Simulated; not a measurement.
Base system: Mo in the bcc (W type) structure (space group Im-3m, No. 229; a = 3.161 Å; relaxed with 0.1 eV smearing). Axes: x, y, z lie along the cube axes.

Structures relaxed with the program, PBE, PAW, cutoff 420 eV, no spin-orbit coupling, earlier PAW set.

Base:

Simulated powder pattern, Cu Kα, λ = 1.54184 Å (kinematic, ideal powder, no thermal factors, no anomalous dispersion; the 8 strongest lines at most, above 2 %, up to 2θ = 90°):

```tsv
2θ (°)	I/Imax (%)	hkl
40.35	100	(110)
58.38	16	(200)
73.36	33	(211)
87.22	11	(220)
```

The change: tensile biaxial strain of 1.01 % in the plane normal to [110], as in epitaxy on a mismatched substrate; the out-of-plane cell vector and the atoms relax.

After the change:

Simulated powder pattern, Cu Kα, λ = 1.54184 Å (kinematic, ideal powder, no thermal factors, no anomalous dispersion; the 8 strongest lines at most, above 2 %, up to 2θ = 90°):

```csv
2θ (°),I/Imax (%),hkl
39.93,25,(1 -1 0)
40.13,100,(101)
40.74,24,(110)
58.36,16,(200)
72.51,8.3,(1 -1 2)
72.65,17,(2 -1 1)
73.74,16,(211)
86.66,11,(202)
```

The indices refer to the base's conventional cell; one index is shown for lines that coincide. The space group is now Fmmm (No. 69).

Stability against distortions was not tested. The final runs are not spin-polarised.
